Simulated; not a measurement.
A periodic model of liquid or glassy (it is in mid-quench) Be24Al16O48: The frame is taken from the quench, at a set temperature of 2175 K (mean kinetic temperature of the ramp that ends there 2369 K), run with the CHGNet potential and a short-range wall. O atoms were pushed apart under 1.9 Å during the dynamics, to hinder bonds among them. The volume is set by the preparation, not predicted. It is a model cell: composition and starting density were chosen by hand, and all elements were melted together. The stretch lasted under a few ps.

```xyz
88
Lattice="9.4558 0.0000 0.0000 0.0000 9.4558 0.0000 0.0000 0.0000 9.4558" Properties=species:S:1:pos:R:3 pbc="T T T"
Be     0.4861     3.1725     9.2566
Be     2.8423     2.4202     5.3379
Be     2.2307     3.6866     3.0532
Be     4.7304     4.2394     2.4966
Be     7.3350     5.5384     1.4059
Be     3.9814     5.3088     5.5774
Be     5.0353     7.3452     0.6454
Be     8.9024     3.9661     3.5871
Be     4.3539     1.5492     3.4062
Be     5.9545     9.1326     8.0588
Be     3.7738     0.1423     9.3745
Be     5.9992     5.7644     3.6857
Be     1.2051     0.4623     0.2198
Be     4.6334     1.8074     6.4548
Be     6.4265     7.0875     5.9793
Be     0.0798     6.1772     2.1371
Be     0.7237     6.8121     6.7915
Be     5.8546     4.8524     0.0971
Be     1.7600     8.2021     9.4080
Be     2.0986     8.6125     5.2552
Be     5.2306     2.1726     1.0999
Be     2.1314     0.5778     7.2460
Be     9.1469     1.9747     1.8599
Be     2.8211     2.2201     0.5612
Al     0.1890     2.1888     7.1147
Al     0.7383     5.5146     8.8550
Al     1.5462     5.7018     5.0701
Al     0.1912     0.7805     3.4743
Al     7.9784     4.4603     6.8344
Al     2.7381     5.6589     1.3046
Al     2.1748     8.1001     2.6759
Al     3.9583     6.3641     7.7898
Al     8.8308     8.9401     7.5433
Al     6.7091     2.2228     8.7014
Al     4.5477     8.4515     5.0600
Al     7.2571     0.5374     5.6123
Al     8.5145     7.3489     4.3207
Al     5.5898     3.6280     5.0198
Al     8.1749     8.4300     0.6632
Al     6.4001     9.4300     2.3216
O      1.5338     1.6512     6.3400
O      8.0163     0.1248     4.1300
O      3.4897     4.0259     1.2032
O      2.0599     5.2527     3.3896
O      5.8136     5.0987     1.9898
O      4.0742     1.2044     1.1780
O      5.5908     3.2958     9.2257
O      4.7825     4.9638     4.2895
O      8.6515     0.8719     6.5718
O      2.9287     7.5372     4.5278
O      2.7765     5.6007     6.4496
O      0.5676     7.2278     3.3729
O      0.1432     8.9606     9.0810
O      1.1487     5.1823     0.9228
O      3.0638     0.0167     5.9786
O      7.0030     6.6586     4.2633
O      8.2921     6.4805     0.7533
O      5.8483     9.0633     6.1684
O      1.3310     2.1144     1.1104
O      8.5136     4.8278     2.4997
O      5.0915     2.7905     3.1885
O      1.0449     8.2991     7.1284
O      1.1320     3.5365     8.0984
O      9.3290     6.3854     5.4678
O      6.6849     1.4618     1.3562
O      6.2294     2.0620     5.5562
O      2.5429     0.5742     8.6252
O      2.1870     6.7493     9.0330
O      4.5094     8.1959     8.7400
O      7.7424     7.9573     6.3233
O      2.7849     2.2688     3.8652
O      0.2716     4.0039     5.4998
O      6.2506     7.8579     1.6975
O      5.0338     1.1709     7.8778
O      6.7203     4.8300     5.8845
O      8.5051     2.8765     0.5479
O      7.3487     9.3963     8.5953
O      8.6836     9.0625     2.0806
O      4.0715     3.1905     6.0613
O      9.2620     6.0609     7.6010
O      3.5037     7.0297     1.9545
O      4.9259     6.6982     6.1981
O      8.0325     2.8656     7.6711
O      1.5182     9.3956     3.8494
O      5.2170     5.9707     9.0200
O      8.8984     2.4493     3.2830
O      5.0336     0.0000     3.6445
O      1.8985     8.7608     1.2184
```

These are PBE, scalar-relativistic without spin-orbit coupling (plane waves to 420 eV, PAW) values and carry that method's errors. Sampling: the zone centre alone; Fermi-Dirac width 0.1 eV; no spin polarisation.

### Question
What static pressure (without the ions' kinetic part) does the frame have on this sampling and cutoff?

### Answer
3.24 GPa

### Question
Give the forces on the atoms.

### Answer

```json
[
 {"atom": "Be1", "Fx": "-3.19", "Fy": "-2.08", "Fz": "6.54"},
 {"atom": "Be2", "Fx": "-2.14", "Fy": "-0.41", "Fz": "1.54"},
 {"atom": "Be3", "Fx": "1.30", "Fy": "-0.61", "Fz": "0.95"},
 {"atom": "Be4", "Fx": "-1.22", "Fy": "-2.57", "Fz": "0.39"},
 {"atom": "Be5", "Fx": "1.83", "Fy": "-0.98", "Fz": "4.27"},
 {"atom": "Be6", "Fx": "1.41", "Fy": "1.50", "Fz": "-0.36"},
 {"atom": "Be7", "Fx": "0.02", "Fy": "0.41", "Fz": "0.46"},
 {"atom": "Be8", "Fx": "0.77", "Fy": "-1.23", "Fz": "2.08"},
 {"atom": "Be9", "Fx": "-1.55", "Fy": "-1.18", "Fz": "0.07"},
 {"atom": "Be10", "Fx": "-3.29", "Fy": "0.97", "Fz": "-2.18"},
 {"atom": "Be11", "Fx": "2.58", "Fy": "0.16", "Fz": "-0.61"},
 {"atom": "Be12", "Fx": "-0.20", "Fy": "0.14", "Fz": "-1.47"},
 {"atom": "Be13", "Fx": "0.66", "Fy": "2.31", "Fz": "2.20"},
 {"atom": "Be14", "Fx": "3.32", "Fy": "-1.28", "Fz": "1.87"},
 {"atom": "Be15", "Fx": "2.08", "Fy": "0.62", "Fz": "-0.46"},
 {"atom": "Be16", "Fx": "-0.97", "Fy": "-2.19", "Fz": "0.06"},
 {"atom": "Be17", "Fx": "-1.71", "Fy": "2.93", "Fz": "-1.25"},
 {"atom": "Be18", "Fx": "-1.90", "Fy": "-4.63", "Fz": "1.44"},
 {"atom": "Be19", "Fx": "-0.29", "Fy": "-3.41", "Fz": "-4.03"},
 {"atom": "Be20", "Fx": "-0.87", "Fy": "1.20", "Fz": "-0.81"},
 {"atom": "Be21", "Fx": "2.22", "Fy": "0.32", "Fz": "0.64"},
 {"atom": "Be22", "Fx": "1.19", "Fy": "-1.83", "Fz": "-4.65"},
 {"atom": "Be23", "Fx": "-2.25", "Fy": "4.30", "Fz": "-5.26"},
 {"atom": "Be24", "Fx": "0.64", "Fy": "0.08", "Fz": "2.10"},
 {"atom": "Al25", "Fx": "-1.59", "Fy": "4.43", "Fz": "-2.04"},
 {"atom": "Al26", "Fx": "0.58", "Fy": "-0.04", "Fz": "-1.67"},
 {"atom": "Al27", "Fx": "-1.89", "Fy": "-1.60", "Fz": "-2.61"},
 {"atom": "Al28", "Fx": "-4.64", "Fy": "-0.96", "Fz": "2.09"},
 {"atom": "Al29", "Fx": "5.56", "Fy": "-0.22", "Fz": "-0.83"},
 {"atom": "Al30", "Fx": "0.50", "Fy": "-0.76", "Fz": "0.42"},
 {"atom": "Al31", "Fx": "0.57", "Fy": "-1.85", "Fz": "5.85"},
 {"atom": "Al32", "Fx": "-0.34", "Fy": "3.10", "Fz": "-0.05"},
 {"atom": "Al33", "Fx": "-1.66", "Fy": "-2.82", "Fz": "-2.97"},
 {"atom": "Al34", "Fx": "2.87", "Fy": "-3.54", "Fz": "0.31"},
 {"atom": "Al35", "Fx": "-2.17", "Fy": "1.12", "Fz": "1.86"},
 {"atom": "Al36", "Fx": "-2.01", "Fy": "0.30", "Fz": "-0.28"},
 {"atom": "Al37", "Fx": "1.03", "Fy": "3.15", "Fz": "1.14"},
 {"atom": "Al38", "Fx": "1.45", "Fy": "-3.66", "Fz": "0.75"},
 {"atom": "Al39", "Fx": "-2.02", "Fy": "-2.00", "Fz": "-2.16"},
 {"atom": "Al40", "Fx": "0.60", "Fy": "1.85", "Fz": "2.42"},
 {"atom": "O41", "Fx": "2.48", "Fy": "0.77", "Fz": "-0.63"},
 {"atom": "O42", "Fx": "0.06", "Fy": "-1.23", "Fz": "0.19"},
 {"atom": "O43", "Fx": "-0.27", "Fy": "-0.54", "Fz": "1.98"},
 {"atom": "O44", "Fx": "0.39", "Fy": "-3.79", "Fz": "-0.03"},
 {"atom": "O45", "Fx": "3.32", "Fy": "1.95", "Fz": "-1.46"},
 {"atom": "O46", "Fx": "-2.33", "Fy": "0.30", "Fz": "-1.53"},
 {"atom": "O47", "Fx": "-1.08", "Fy": "3.53", "Fz": "2.18"},
 {"atom": "O48", "Fx": "-0.71", "Fy": "1.80", "Fz": "-1.84"},
 {"atom": "O49", "Fx": "0.86", "Fy": "0.54", "Fz": "0.18"},
 {"atom": "O50", "Fx": "0.48", "Fy": "-0.87", "Fz": "-0.58"},
 {"atom": "O51", "Fx": "-1.20", "Fy": "0.11", "Fz": "0.87"},
 {"atom": "O52", "Fx": "-0.54", "Fy": "-1.48", "Fz": "-4.23"},
 {"atom": "O53", "Fx": "1.47", "Fy": "0.11", "Fz": "2.39"},
 {"atom": "O54", "Fx": "-1.81", "Fy": "-1.18", "Fz": "4.41"},
 {"atom": "O55", "Fx": "3.69", "Fy": "0.57", "Fz": "0.93"},
 {"atom": "O56", "Fx": "-3.06", "Fy": "0.45", "Fz": "-0.45"},
 {"atom": "O57", "Fx": "1.01", "Fy": "2.27", "Fz": "-0.86"},
 {"atom": "O58", "Fx": "-2.14", "Fy": "-0.97", "Fz": "-0.13"},
 {"atom": "O59", "Fx": "-0.05", "Fy": "-1.49", "Fz": "-1.18"},
 {"atom": "O60", "Fx": "-0.65", "Fy": "3.07", "Fz": "-0.16"},
 {"atom": "O61", "Fx": "1.54", "Fy": "2.26", "Fz": "-1.03"},
 {"atom": "O62", "Fx": "1.24", "Fy": "-0.32", "Fz": "-2.67"},
 {"atom": "O63", "Fx": "0.83", "Fy": "1.57", "Fz": "-1.14"},
 {"atom": "O64", "Fx": "4.41", "Fy": "-0.09", "Fz": "-0.02"},
 {"atom": "O65", "Fx": "-2.18", "Fy": "-0.98", "Fz": "-0.46"},
 {"atom": "O66", "Fx": "-0.37", "Fy": "-0.31", "Fz": "0.20"},
 {"atom": "O67", "Fx": "-2.17", "Fy": "0.70", "Fz": "3.11"},
 {"atom": "O68", "Fx": "1.62", "Fy": "-1.15", "Fz": "-1.83"},
 {"atom": "O69", "Fx": "0.60", "Fy": "1.01", "Fz": "1.53"},
 {"atom": "O70", "Fx": "1.45", "Fy": "-0.67", "Fz": "0.80"},
 {"atom": "O71", "Fx": "-0.62", "Fy": "1.70", "Fz": "-1.87"},
 {"atom": "O72", "Fx": "-1.23", "Fy": "-0.23", "Fz": "-0.68"},
 {"atom": "O73", "Fx": "-0.55", "Fy": "-0.43", "Fz": "-2.89"},
 {"atom": "O74", "Fx": "1.84", "Fy": "0.46", "Fz": "1.18"},
 {"atom": "O75", "Fx": "-2.35", "Fy": "-0.51", "Fz": "-0.55"},
 {"atom": "O76", "Fx": "2.02", "Fy": "-0.74", "Fz": "-0.38"},
 {"atom": "O77", "Fx": "-0.29", "Fy": "-1.13", "Fz": "1.52"},
 {"atom": "O78", "Fx": "1.28", "Fy": "3.18", "Fz": "0.79"},
 {"atom": "O79", "Fx": "-1.17", "Fy": "-0.03", "Fz": "-0.64"},
 {"atom": "O80", "Fx": "-2.94", "Fy": "-2.98", "Fz": "2.87"},
 {"atom": "O81", "Fx": "1.25", "Fy": "0.41", "Fz": "-0.66"},
 {"atom": "O82", "Fx": "-0.86", "Fy": "-0.39", "Fz": "0.78"},
 {"atom": "O83", "Fx": "-0.96", "Fy": "2.34", "Fz": "-1.23"},
 {"atom": "O84", "Fx": "2.34", "Fy": "-1.03", "Fz": "0.76"},
 {"atom": "O85", "Fx": "-1.37", "Fy": "1.50", "Fz": "-0.80"},
 {"atom": "O86", "Fx": "2.13", "Fy": "-2.13", "Fz": "-0.32"},
 {"atom": "O87", "Fx": "-0.30", "Fy": "1.31", "Fz": "-1.16"},
 {"atom": "O88", "Fx": "-0.41", "Fy": "3.66", "Fz": "-1.00"}
]
```
(forces in eV/Å)
